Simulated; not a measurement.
## SiC in the wurtzite structure (space group P6_3mc, No. 186)

```
SiC
1.0
    3.09192     0.00000     0.00000
   -1.54596     2.67768     0.00000
    0.00000     0.00000     5.07421
Si C
2 2
Cartesian
  1.54596   0.89256   0.00264
  0.00000   1.78512   2.53974
  1.54596   0.89256   3.16976
  0.00000   1.78512   0.63265
```

Level of theory: PBE, spin-orbit coupling left out, earlier PAW set. Settings: 12×12×7 k-points, 0.05 eV Fermi–Dirac smearing.

```json
{
  "volume_per_atom": "10.50 Å³",
  "density": "3.17 g/cm³",
  "band_gap": "2.31 eV, indirect, Γ → K",
  "Electron mass (principal values)": "0.27, 0.44, 0.44 mₑ",
  "total_energy": "-443.579 eV/atom (σ→0; compares only within this code and set-up)"
}
```

Masses are band curvatures over ±0.01 Å⁻¹ around the edge. Whether these cells are dynamically stable was not tested.
